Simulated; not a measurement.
## SnTe: pressure series

Start from SnTe in the rock salt structure (space group Fm-3m, No. 225; a = 6.371 Å).

Cell and atoms are relaxed at each pressure.

All numbers come from r2SCAN (PAW, no spin-orbit coupling), earlier PAW set.

```
case               volume per atom  band gap
-----------------  ---------------  --------
base                      32.33 Å³   0.13 eV
pressure −2 GPa                [?]   0.28 eV
pressure −1 GPa                [?]       [?]
pressure 0.9 GPa          31.71 Å³   0.07 eV
pressure 2.1 GPa          30.95 Å³      zero
pressure 9 GPa            27.88 Å³      zero
pressure 15 GPa           26.10 Å³      zero
pressure 22.5 GPa         24.42 Å³      zero
pressure 30 GPa           23.17 Å³      zero
```

Task: What belongs in the blanks?

Result: 
- pressure −2 GPa, volume per atom: 34.01 Å³
- pressure −1 GPa, volume per atom: 33.12 Å³
- pressure −1 GPa, band gap: 0.20 eV

With Te present, leaving out spin-orbit coupling can change the band edges. Load acts through the strain it causes; cell and atoms are relaxed under it. Whether these cells are dynamically stable was not tested. No other phases were tried under pressure. All final runs are without spin polarisation. The zero or small gap of SnTe can change with the level of theory.
